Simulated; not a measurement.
The parent structure is TaN in the rock salt structure (space group Fm-3m, No. 225; a = 4.416 Å; relaxed with 0.1 eV smearing). Axes: x, y, z lie along the cube axes.

Computed with PBE/PAW, no spin-orbit coupling, earlier PAW set.

Strains are applied to the cell and any free atomic positions relax; under biaxial strain the out-of-plane vector relaxes too; under stress the whole cell relaxes.

One change was made to it. Results:

The energy grows by 28 meV/atom; the band gap is still zero.

Task: Which change produced these results?
A. isotropic strain −1.62 %
B. uniaxial stress, 1 GPa tension along z
C. biaxial strain +0.89 %, plane normal [110], relaxed out of plane
D. biaxial strain −0.66 %, plane normal [001], relaxed out of plane

Result: A, isotropic strain −1.62 %. For comparison, the energy relative to the base in the other runs: biaxial strain −0.66 %, plane normal [001], relaxed out of plane gives +2.4 meV/atom; biaxial strain +0.89 %, plane normal [110], relaxed out of plane gives +2.6 meV/atom; uniaxial stress, 1 GPa tension along z gives +0.1 meV/atom.

A biaxial case was relaxed in a doubled cell and then solved in the primitive one. Stability under load was not tested beyond the relaxation. All final runs are without spin polarisation. This is not the structure that TaN has at room temperature and ambient pressure.
